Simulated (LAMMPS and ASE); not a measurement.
Interatomic potentials scored against PBE on 5 thermal frames of Mo (bcc), 54 atoms, from DFT MD at 300 K and 0 GPa (started from the crystal; by its diffusion the run was solid).

Reference: DFT, PBE, plane waves, the unnamed code's default PAW set, run with the unnamed code at one k-point, whose own sampling error enters the misses and is marked here (it leaves shear stresses of about 3 GPa in every frame, where a cubic crystal should average to zero); rms force 0.55 eV/Å, static pressure -0.5 GPa, which carries the basis error of a finite cutoff. Potentials ran in LAMMPS and ASE. The MPtrj networks were trained on PBE and PBE+U, and their training set holds relaxations of crystals, many of these compositions among them. Potentials trained on another functional, or fitted to measurement, also carry the gap between that and the reference.

- CHGNet r2SCAN: CHGNet transfer-learned on r2SCAN data
- SNAP Mo_Zuo_JPCA2020.snap: classical MD, LAMMPS pair style snap, file Mo_Zuo_JPCA2020.snap
- MEAM MoCoNiVFeAlCr_2nn.meam: classical MD, LAMMPS pair style meam, file MoCoNiVFeAlCr_2nn.meam
- SNAP Mo_Chen_PRM2017.snap: classical MD, LAMMPS pair style snap, file Mo_Chen_PRM2017.snap
- SNAP Mo_Zuo_JPCA2020.quadratic.snap: classical MD, LAMMPS pair style snap, file Mo_Zuo_JPCA2020.quadratic.snap
- MEAM library.meam-Mo: classical MD, LAMMPS pair style meam, file library.meam (library.meam-Mo)
- SevenNet-0: SevenNet-0, trained on MPtrj
- MoS.rebomos: classical MD, LAMMPS pair style rebomos, file MoS.rebomos (outside the ground it was made for)
- CHGNet 0.3.0: CHGNet 0.3.0, trained on MPtrj (PBE and PBE+U)
- fitted Lennard-Jones: Lennard-Jones 12-6 pair potential, with sigma and epsilon fitted to these very forces
- SevenNet-l3i5: SevenNet-l3i5, trained on MPtrj

Task: Which of these can stand in for the reference forces here, and which do worse than predicting no force at all?

Result: Best of all: SNAP Mo_Zuo_JPCA2020.quadratic.snap, 26 % of the rms force. Best of those that run as cheap classical or fitted potentials: SNAP Mo_Zuo_JPCA2020.quadratic.snap, 26 %. Within 20 %: none, though part of even the smallest misses may be the reference's k-point error, so this doesn't rule out the best potentials, nor do a few per cent between two of them settle their order. Worse than zero force: none. All, as per cent of the rms force: SNAP Mo_Zuo_JPCA2020.quadratic.snap 26, SNAP Mo_Zuo_JPCA2020.snap 30, SNAP Mo_Chen_PRM2017.snap 38, MEAM library.meam-Mo 40, SevenNet-l3i5 45, MoS.rebomos 46, fitted Lennard-Jones 56, CHGNet 0.3.0 56, SevenNet-0 61, CHGNet r2SCAN 71, MEAM MoCoNiVFeAlCr_2nn.meam 94.

Caution: the potential MEAM library.meam-Mo is a first-neighbour MEAM set with a 4 Å cutoff, used here without a parameter file and away from the static properties it was fitted to.
